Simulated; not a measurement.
# beta Ga2O3 (1 0 0) on zinc-blende CuI (0 0 1) (film strained to the substrate, started from cuts of the bulks and a machine-learned relaxation; metallic at this level, with no gap by band count; slabs Cu10I12 and Ga16O24, which can lie off the formulas)

A periodic stack without vacuum, beta Ga2O3 (1 0 0) on zinc-blende CuI (0 0 1) (film strained to the substrate, started from cuts of the bulks and a machine-learned relaxation; metallic at this level, with no gap by band count; slabs Cu10I12 and Ga16O24, which can lie off the formulas): substrate slab Cu10I12, film Ga16O24, surface cells [[0, -1], [2, 1]] and [[0, -1], [2, 0]], film strained by -1.4 and +3.4 %, outermost planes I/I and GaO/GaO as cut, which need not be the usual terminations and can put a slab off its formula.

The start was prepared with a machine-learned potential, and the result is one local minimum, with the in-plane cell held and forces under 0.04 eV/Å; the film can end far from its bulk form.

Level of theory: PBE (plane waves to 420 eV, PAW). Spin–orbit coupling is left out; the runs are not spin-polarised; PBE gaps are too small against experiment. Its k-point mesh 4×4×1, Fermi–Dirac width 0.05 eV.

```
Quantity                                                                           Result
------------------------------------------------------------------------  ---------------
interface area                                                                    37.0 Å²
period                                                                            32.18 Å
heights between the nearest atoms of the two slabs at the two interfaces  3.58 and 3.51 Å
```

```xyz
62
Lattice="6.0800 0.0000 0.0128 -0.0001 6.0797 0.0633 1.3308 0.5748 32.1857" Properties=species:S:1:pos:R:3 pbc="T T T"
Cu     6.0113     6.1855     6.3634
Cu     2.9693     3.1438     6.3247
Cu     2.9663     6.1992     3.2446
Cu     5.9951     3.1681     3.2219
Cu     5.9933     6.1103    12.4791
Cu     2.9554     3.0678    12.4379
Cu     2.9629     6.1455     9.4138
Cu     6.0033     3.1089     9.3885
Cu     2.9241     6.0863    15.5806
Cu     5.9731     3.0542    15.5598
I      4.4885     1.6351     4.8490
I      1.4491     4.6763     4.8736
I      1.4572     1.6742     1.8404
I      4.4973     4.7108     1.8675
I      4.4816     1.5695    10.8767
I      1.4398     4.6109    10.9045
I      1.4480     1.6049     7.8555
I      4.4879     4.6449     7.8921
I      4.4592     1.4983    16.8944
I      1.4212     4.5422    16.9288
I      1.4265     1.5401    13.8840
I      4.4665     4.5768    13.9223
Ga     5.7129     0.9841    29.6793
Ga     5.7113     4.0249    29.7135
Ga     1.1196     2.5933    21.3048
Ga     1.1174     5.6324    21.3331
Ga     2.6673     2.5005    30.2207
Ga     2.6667     5.5408    30.2394
Ga     4.1631     1.0779    20.7659
Ga     4.1642     4.1172    20.8070
O      3.9682     0.9741    30.4816
O      3.9645     4.0182    30.5083
O      2.8650     2.6020    20.5069
O      2.8635     5.6406    20.5319
O      7.4512     0.9744    30.4931
O      7.4488     4.0170    30.5329
O      5.4620     2.6038    20.4990
O      5.4588     5.6398    20.5319
O      1.1077     1.0606    22.3710
O      1.1080     4.1025    22.4041
O      5.7218     2.5166    28.6128
O      5.7224     5.5550    28.6425
Ga     4.1403     2.5653    23.7581
Ga     4.1397     5.6082    23.7902
Ga     2.6880     1.0124    27.2262
Ga     2.6888     4.0482    27.2578
Ga     1.1742     1.0405    24.3415
Ga     1.1752     4.0804    24.3737
Ga     5.6541     2.5368    26.6427
Ga     5.6531     5.5765    26.6737
O      2.4420     2.5577    24.5465
O      2.4417     5.5990    24.5792
O      4.3864     1.0197    26.4371
O      4.3867     4.0579    26.4677
O      5.8562     2.5575    24.5780
O      5.8554     5.5984    24.6114
O      7.0524     1.0201    26.4181
O      7.0532     4.0582    26.4486
O      2.6579     2.5192    28.2965
O      2.6578     5.5588    28.3215
O      4.1719     1.0579    22.6887
O      4.1703     4.0982    22.7252
```
